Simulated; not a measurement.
# MoS2: pressure series

The reference is MoS$_{2}$ in the 2H-MoS2 type structure (space group P6_3/mmc, No. 194; a = 3.149 Å, c = 12.092 Å; layered, stacked along the Cartesian z axis).

Cell and atoms are relaxed at each pressure.

Level of theory: DFT with PBE-D3(BJ), PAW potentials and a 420 eV plane-wave cutoff, spin-orbit coupling left out, earlier PAW set.

Candidates:
(a) pressure 30 GPa
(b) pressure 9 GPa
(c) pressure 15 GPa

For the base:

c/a ratio: 3.839

Q: Order them by c/a ratio, lowest first.

A: (a) pressure 30 GPa (3.619), (c) pressure 15 GPa (3.645), (b) pressure 9 GPa (3.676)

A case with no gap was solved on a k-mesh chosen for an insulator, which is coarse for it. Load acts through the strain it causes; cell and atoms are relaxed under it. Whether these cells are dynamically stable was not tested. Competing high-pressure phases were not computed. All final runs are without spin polarisation.
